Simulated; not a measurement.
Functionals compared on O on monolayer 1H MoS2, one in a 3x3 cell, started at the site 'top S', in the program (plane waves, PAW). The structure was relaxed with PBE; the other rows are single points on it, each with its references at the same level. Cutoff 420 eV (500 eV for r2SCAN). The points keep PBE's geometry, so relaxation under each other functional is left out. All four functionals used the same 2x2x1 mesh.

Model: 28-atom slab, 2x2x1 mesh, Fermi-Dirac 0.01 eV, dipole correction, 1 atoms held, the rest relaxed; held to the part of the start's symmetry that mesh and held atoms allow; spin-polarised, no spin-orbit, no U, no dispersion correction. The starting moment vanished. These notes are the PBE run's. r2SCAN: The program's check for a lower electronic state was not made. HSE06: The program's check for a lower electronic state was not made. Adsorption energies are against ½ O2(g). A negative adsorption energy means that the adsorbate is more stable on the surface than in its reference.

```tsv
functional	adsorption energy (eV)	magnetic moment of the cell (μB)
PBE	-0.48	0.00
RPBE	-0.30	0.00
r2SCAN	-0.50	0.00
HSE06	-0.35	0.00
```

The program is a quantum-chemistry and plane-wave code.
